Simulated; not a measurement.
Base system: HfO2 (space group Pca2_1, No. 29; a = 5.2283 Å, b = 5.0172 Å, c = 5.0416 Å).

All numbers come from PBEsol (PAW, no SOC).

Before the change:

```
Quantity    Result
--------  --------
Pressure  0.00 GPa
```

Now apply this change: every lattice vector is stretched by 4.03 %; the atoms relax in the strained cell.

### Question
How does this affect the energy relative to the base, largest internal atomic displacement and pressure?

### Answer
The energy goes up by 58 meV/atom; the largest internal atomic displacement amounts to 0.644 Å; the pressure (mean of the normal stresses, compression positive) goes from zero to -6.45 GPa.

Whether these cells are dynamically stable was not tested. Under isotropic strain +4.03 % atoms moved by over 0.3 Å and the crystal went over from the polar Pca2_1 structure to the centrosymmetric Pbcn one (No. 60), so the response is not a plain elastic one. This is not the structure that HfO2 has at room temperature and ambient pressure.
